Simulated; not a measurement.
The reference is VN in the rock salt structure (space group Fm-3m, No. 225; a = 4.1029 Å; weakly magnetic (sensitive to the mesh)).

The other end (x = 1) is NbN in the rock salt structure (space group Fm-3m, No. 225): 10.73 Å³/atom, gap zero.

All numbers come from r2SCAN, PAW, 500 eV (spin-orbit coupling left out).

Before the change:

```
Property                        Result
-----------------------------  -------
Shortest interatomic distance  2.051 Å
```

The change: Nb replaces 50.0 % of the V, ordered in a cell of 8 atoms (starting symmetry C2/m) and fully relaxed. In this run the mixed cell ends strongly magnetic, with a net moment of 2.9 μB per 8 atoms, against 0.36 μB per formula unit in VN. Real VN is a superconductor without magnetic order, so these moments are a feature of the r2SCAN description.

Tabulated Pauling electronegativity and covalent radius: V 1.63, 1.53 Å; Nb 1.60, 1.64 Å.

Starting cell:

```yaml
crystal:
  lattice:
    - [0.00000, -2.13132, -2.13132]
    - [-2.13132, -2.13132, 4.26264]
    - [-4.26264, 2.13132, -2.13132]
  atoms:
    - { symbol: N, position: [0.00000, 0.00000, 0.00000] }
    - { symbol: N, position: [0.50000, 0.00000, 0.50000] }
    - { symbol: N, position: [0.75000, 0.50000, 0.25000] }
    - { symbol: N, position: [0.25000, 0.50000, 0.75000] }
    - { symbol: Nb, position: [0.87500, 0.75000, 0.62500] }
    - { symbol: V, position: [0.37500, 0.75000, 0.12500] }
    - { symbol: Nb, position: [0.62500, 0.25000, 0.87500] }
    - { symbol: V, position: [0.12500, 0.25000, 0.37500] }
```

Problem. What does the calculation give for the mixing energy after the change?

Solution. The mixing energy comes out as -0.04 eV/atom (to 0.01 eV only: unlike meshes or grids).

Problem. What happens to the shortest interatomic distance?

Solution. The shortest interatomic distance grows by 0.0442 Å to 2.096 Å.

Problem. What happens to the deviation of the volume from the linear?

Solution. The deviation of the volume from the linear (Vegard-type) interpolation amounts to +3.2 %. This compares a strongly magnetic mixed cell with a weakly magnetic and a non-magnetic end, so it is not a pure effect of atomic size; the mixing energy carries the same change of magnetic state.

Other magnetic orders of lower energy within r2SCAN were not ruled out. Each cell is one ordered arrangement of few atoms, which overstates ordering effects compared with a random alloy. Stability against distortions was not tested. Seeded moments were not kept for the base. Spin-polarised in the final run: NbVN2 and base; the other runs are not.
